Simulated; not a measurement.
Base system: an 8-atom supercell of GaN in the wurtzite structure (space group P6_3mc, No. 186; a = 3.1833 Å, c = 5.1839 Å) at its relaxed geometry.

Computed with r2SCAN (PAW, no spin-orbit coupling), earlier PAW set.

Base values:

```
Property    Value
--------  -------
Pressure  0.0 GPa
```

Now apply this change: a neutral N on a Ga site (antisite), atoms relaxed at fixed cell, starting from a slightly rattled geometry.

Tabulated Pauling electronegativity and covalent radius: Ga 1.81, 1.22 Å; N 3.04, 0.71 Å.

### Question
How does this affect the pressure?

### Answer
The pressure goes from zero to 10.7 GPa. The added N does not stay on the Ga site in the relaxation: it moves off and binds to a host N at 1.11 Å, much as in an N2 molecule, so the values are those of this N–N pair and not of an N atom held at the Ga site.

### Question
What does the calculation give for the largest displacement of a host atom from its site in the perfect cell after the change?

### Answer
The largest displacement of a host atom from its site in the perfect cell amounts to 0.55 Å.

The cell is small, so the values are those of an ordered compound at a high defect concentration; dilute-limit values will differ. Starting moments died away, wholly or in part, for N on a Ga site (antisite); another magnetic solution may exist. The defect cell is spin-polarised and ends with 0.0 μB.
